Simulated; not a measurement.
Output of an unnamed-code run (abridged):

```
WARN the atoms were moved onto the symmetric positions of the space group found under crystal.symmetry.tolerance 1.0e-5 (fractional …
WARN dft: RAYON_NUM_THREADS=1 ignored (pool sized by the plan → 1); use --threads N
Pseudopotentials: kind: paw
Pseudopotential: Fe, paw, valence charge 16
Pseudopotential: Mo, paw, valence charge 14
Pseudopotential: O, paw, valence charge 6
Crystal: 26 atoms, lattice volume = 332.656 Å³
Basis set: ecut = 420.4159175005146 eV, 6547 PW (Γ)
Bands: 164, of which v1, the nominal top of the filled ones, is band 122 counted from 1 (121 counted from 0)
Symmetry: 12 space group operations
Space group: P63mc (ITA 186), of the structure as read, at distance tolerance 6.9e-5 Å
Magnetic group: BNS 186.203 (UNI 1433), of the structure as read, at distance tolerance 6.9e-5 Å
k-points: 8 of 48 (time reversal used)
PAW frozen core: Fe, regenerated for the run's functional, and the local potential with it
PAW frozen core: Mo, regenerated for the run's functional, and the local potential with it
PAW frozen core: O, regenerated for the run's functional, and the local potential with it
Initial density: superposition of atomic densities (chi_scale 0.1, normalization cell, long waves kept (reshape's long-wave potential 0.09 eV rms))
Starting moments: Σ|m| = 28 μB on 10 of 26 sites
Initial wavefunctions: pseudopotential atomic-orbital guess
Eigensolver: davidson
Functional: x = slater, c = lda
SCF iter   1: F=—  HF=-55611.089852 eV  |F-HF|=—  |Δ(HF+E_count)|=         —  Δρ=1.32e-1 (↑8.25e-2 ↓1.32e-1)  dr2=1.46e2  dr2_m=1.23e1  M=10.242 μB ∫|m|=11.106 μB  β_m=0.30  ethr=3.10e-3  ⟨swp⟩=6.0  Hψ=8642  notcnv=0  defer=119
Mixer restart at iter 1: flushing history
all-band conjugate gradients solve this SCF's bands
preconditioner: auto → Kerker (q_TF=auto, 2.591 Å⁻¹)
spin=Collinear: Kerker preconditioning applied to the charge; magnetization (m = ρ↑ − ρ↓) channel mixes plain (no charge-response kernel on spin).
SCF iter   2: F=—  HF=-55615.561879 eV  |F-HF|=—  |Δ(HF+E_count)|=    4.47e0  Δρ=5.05e-2 (↑5.05e-2 ↓3.53e-2)  dr2=2.44e1  dr2_m=3.20e0  M=12.934 μB ∫|m|=14.315 μB  β_m=0.35  ethr=3.10e-3  ⟨swp⟩=2.8  Hψ=5489  notcnv=0  defer=420
   [... lines left out ...]
SCF iter  17: F=—  HF=-55612.625679 eV  |F-HF|=—  |Δ(HF+E_count)|=   5.11e-8  Δρ=4.37e-6 (↑1.65e-6 ↓4.37e-6)  dr2=1.07e-7  dr2_m=8.73e-9  M=9.874 μB ∫|m|=21.564 μB  β_m=0.87  ethr=2.40e-10  ⟨swp⟩=2.1  Hψ=3303  notcnv=0  defer=397
SCF iter  18: F=—  HF=-55612.625679 eV  |F-HF|=—  |Δ(HF+E_count)|=   9.46e-9  Δρ=2.44e-6 (↑8.37e-7 ↓2.44e-6)  dr2=3.72e-8  dr2_m=3.22e-9  M=9.874 μB ∫|m|=21.564 μB  β_m=0.94  ethr=4.38e-11  ⟨swp⟩=2.0  Hψ=2896  notcnv=0  defer=397
SCF iter  19: F=—  HF=-55612.625679 eV  |F-HF|=—  |Δ(HF+E_count)|=   7.12e-9  Δρ=4.44e-6 (↑7.79e-7 ↓4.44e-6)  dr2=1.17e-7  dr2_m=1.12e-8  M=9.874 μB ∫|m|=21.564 μB  β_m=0.97  ethr=1.52e-11  ⟨swp⟩=2.0  Hψ=3963  notcnv=0  defer=397
SCF iter  20: F=-55612.625679 eV  HF=-55612.625679 eV  |F-HF|=7.96e-8  |Δ(HF+E_count)|=   1.67e-9  Δρ=4.03e-6 (↑4.83e-7 ↓4.03e-6)  dr2=8.38e-8  dr2_m=9.94e-9  M=9.874 μB ∫|m|=21.564 μB  ethr=1.52e-11  ⟨swp⟩=8.8  Hψ=9431  notcnv=0
SCF 1 converged in 20 iterations: F = -55612.625679 eV  dr2 = 8.38e-8
WARN: the starting moments were not kept: 6 of 10 ended reversed and 4 kept their direction, counting a site from 0.1 μB …
WARN: an SCF from ferrimagnetic starting moments (-4.00, 4.00, -4.00, 4.00, 2.00, 2.00, 2.00, 2.00, 2.00, 2.00, 0.00, 0.00, 0.00, 0.00, 0.00, 0.00, 0.00, 0.00, …
SCF converged after 20 iterations
Magnetization: 9.8745 μB (126.9372 up, 117.0628 down)
Absolute magnetization: 21.5686 μB (∫|ρ↑−ρ↓|, with the PAW one-centre terms)
Spin contamination: 5.8327 ħ² per cell (⟨S²⟩ above its minimum at these occupations)
Per-site moments (μB) at R_I (Å): [(3.2060966377905253, 0.8017180664624998), (3.206096637790525, 0.8017180664625003), (3.296789893101677, 0.8221859510697547), (3.296789893101676, 0.8221859510697547), (-0.5981397419469238, 0.8578573550667264), [...]
Free energy (F): -55612.625679 eV
Harris-Foulkes:  -55612.625679 eV  (|F-HF|=7.96e-8)
Internal energy: -55612.622358 eV  (E = F + TS)
E sigma→0 (E₀):  -55612.624019 eV
   [... lines left out ...]
Fermi energy:    10.329820 eV
   [... lines left out ...]
  max |Σ_I F_I| component: 4.62e-5 eV/Å
--- Stress (GPa, compression-positive) ---
      -36.229582       0.000000       0.000000
        0.000000     -36.229582      -0.000000
        0.000000      -0.000000     -19.208344
  P = ⅓ Tr σ = -30.5558 GPa (-305.558 kbar)
  The stress holds the Pulay correction. Without it, at fixed plane waves, as pw.x and ABINIT print it: P = -31.3516 GPa
--- Band table (eV; the first three rows and the last of 16) ---
  k-point 0 ↑: bands = ["-78.8928", "-78.8928", "-78.7765", "-78.7765", "-51.6089", "-51.6089", "-51.5787", "-51.5787", "-51.5787", "-51.5787", "-45.3392", "-45.3392", "-45.2875", "-45.2875", "-45.2875", "-45.2875", "-45.2278", "-45.2278", [...]
  k-point 1 ↑: bands = ["-78.8928", "-78.8928", "-78.7765", "-78.7765", "-51.6089", "-51.6089", "-51.5787", "-51.5787", "-51.5787", "-51.5787", "-45.3392", "-45.3392", "-45.2875", "-45.2875", "-45.2875", "-45.2875", "-45.2278", "-45.2278", [...]
  k-point 2 ↑: bands = ["-78.8928", "-78.8928", "-78.7765", "-78.7765", "-51.6052", "-51.6052", "-51.5824", "-51.5824", "-51.5788", "-51.5787", "-45.3392", "-45.3392", "-45.2875", "-45.2875", "-45.2875", "-45.2875", "-45.2278", "-45.2278", [...]
  k-point 7 ↓: bands = ["-74.9881", "-74.9881", "-74.7957", "-74.7957", "-52.1776", "-52.1776", "-52.1664", "-52.1664", "-52.1571", "-52.1571", "-41.5704", "-41.5704", "-41.4903", "-41.4903", "-41.4903", "-41.4903", "-41.3346", "-41.3346", [...]
```

The structure:

```xyz
26
Lattice="6.3605 0.0000 0.0000 -3.1803 5.5084 0.0000 0.0000 0.0000 9.4947" Properties=species:S:1:pos:R:3 pbc="T T T"
Fe     3.1803     1.8361     3.9624
Fe     0.0000     3.6722     8.7097
Fe     3.1803     1.8361     0.3881
Fe     0.0000     3.6722     5.1355
Mo     1.5715     0.9073     7.0822
Mo     0.0000     1.8146     2.3348
Mo     4.7891     0.9073     7.0822
Mo     1.6088     4.6011     2.3348
Mo     3.1803     3.6938     7.0822
Mo    -1.6088     4.6011     2.3348
O      1.5091     4.5436     6.1030
O      3.1803     3.5787     1.3556
O     -1.5091     4.5436     6.1030
O      1.6711     0.9648     1.3556
O      0.0000     1.9296     6.1030
O      4.6894     0.9648     1.3556
O     -1.4763     2.8199     3.6497
O      3.1803     0.1314     8.3970
O      1.4763     2.8199     3.6497
O      4.6566     2.6885     8.3970
O      0.0000     5.3769     3.6497
O      1.7040     2.6885     8.3970
O      0.0000     0.0000     8.0982
O      0.0000     0.0000     3.3509
O      3.1803     1.8361     5.9060
O      0.0000     3.6722     1.1586
```
Moments meant for the start (each program seeds them in its own way; μB, in the order of the atoms Fe Fe Fe Fe Mo Mo Mo Mo Mo Mo O O O O O O O O O O O O O O O O): 4.0 4.0 4.0 4.0 2.0 2.0 2.0 2.0 2.0 2.0 0.0 0.0 0.0 0.0 0.0 0.0 0.0 0.0 0.0 0.0 0.0 0.0 0.0 0.0 0.0 0.0.

**Question.** Write an input that gives this output.

**Answer.** Other spellings and defaults could give the same log, and not every line can be read from it. The input that was run (DFT, LDA (PW92), plane waves, default PAW files made with PBE):

Unnamed-code input:
```yaml
# Fe2Mo3O8
crystal:
  lattice:
    - [6.36051900, 0.00000000, 0.00000000]
    - [-3.18025900, 5.50837100, 0.00000000]
    - [0.00000000, 0.00000000, 9.49467000]
  atoms:
    - { symbol: Fe, position: [0.66666700, 0.33333300, 0.41733000], spin: 4.0 }
    - { symbol: Fe, position: [0.33333300, 0.66666700, 0.91733000], spin: 4.0 }
    - { symbol: Fe, position: [0.66666700, 0.33333300, 0.04088000], spin: 4.0 }
    - { symbol: Fe, position: [0.33333300, 0.66666700, 0.54088000], spin: 4.0 }
    - { symbol: Mo, position: [0.32942000, 0.16471000, 0.74591000], spin: 2.0 }
    - { symbol: Mo, position: [0.16471000, 0.32942000, 0.24591000], spin: 2.0 }
    - { symbol: Mo, position: [0.83529000, 0.16471000, 0.74591000], spin: 2.0 }
    - { symbol: Mo, position: [0.67058000, 0.83529000, 0.24591000], spin: 2.0 }
    - { symbol: Mo, position: [0.83529000, 0.67058000, 0.74591000], spin: 2.0 }
    - { symbol: Mo, position: [0.16471000, 0.83529000, 0.24591000], spin: 2.0 }
    - { symbol: O, position: [0.64969000, 0.82484500, 0.64278000] }
    - { symbol: O, position: [0.82484500, 0.64969000, 0.14278000] }
    - { symbol: O, position: [0.17515500, 0.82484500, 0.64278000] }
    - { symbol: O, position: [0.35031000, 0.17515500, 0.14278000] }
    - { symbol: O, position: [0.17515500, 0.35031000, 0.64278000] }
    - { symbol: O, position: [0.82484500, 0.17515500, 0.14278000] }
    - { symbol: O, position: [0.02386000, 0.51193000, 0.38439000] }
    - { symbol: O, position: [0.51193000, 0.02386000, 0.88439000] }
    - { symbol: O, position: [0.48807000, 0.51193000, 0.38439000] }
    - { symbol: O, position: [0.97614000, 0.48807000, 0.88439000] }
    - { symbol: O, position: [0.48807000, 0.97614000, 0.38439000] }
    - { symbol: O, position: [0.51193000, 0.48807000, 0.88439000] }
    - { symbol: O, position: [0.00000000, 0.00000000, 0.85292000] }
    - { symbol: O, position: [0.00000000, 0.00000000, 0.35292000] }
    - { symbol: O, position: [0.66666700, 0.33333300, 0.62203000] }
    - { symbol: O, position: [0.33333300, 0.66666700, 0.12203000] }
basis:
  ecutwfc: 30.9 Ry
kpoints:
  mp_grid:
    grid: [4, 4, 3]
hamiltonian:
  xc: lda
  pseudopotentials:
    kind: paw
magnetization:
  spin_polarized: true
scf:
  occupations:
    method: gaussian
    width: 0.0015 Ry
output:
  forces: true
  eigenvalues: true
  stress: true
```

The starting cell comes from a database of computed structures (which also holds hypothetical and non-ambient phases and stackings), without a prior relaxation at this level. Its Mo atoms form a nearly even net, without the short Mo–Mo bonds (Mo₃ trimers) of real Fe2Mo3O8, so its magnetism and metallic bands don't stand for the real compound. Its lattice was rescaled by a random factor within 2.5 % of one. The magnetic order is the one reached from the typed start; others were not searched systematically. The six Mo moments ended reversed from their start, opposite to those of Fe. The program warned that, by what it read of turns of the moments, another magnetic order lies lower. With a pressure of about -31 GPa the cell is away from its equilibrium volume at this level. Forces in this geometry exceed 1 eV/Å. The unnamed code's pressure includes its estimate of the finite-basis (Pulay) stress. Without the estimate this run gives -31.35 GPa.

The unnamed code is an electronic-structure program.
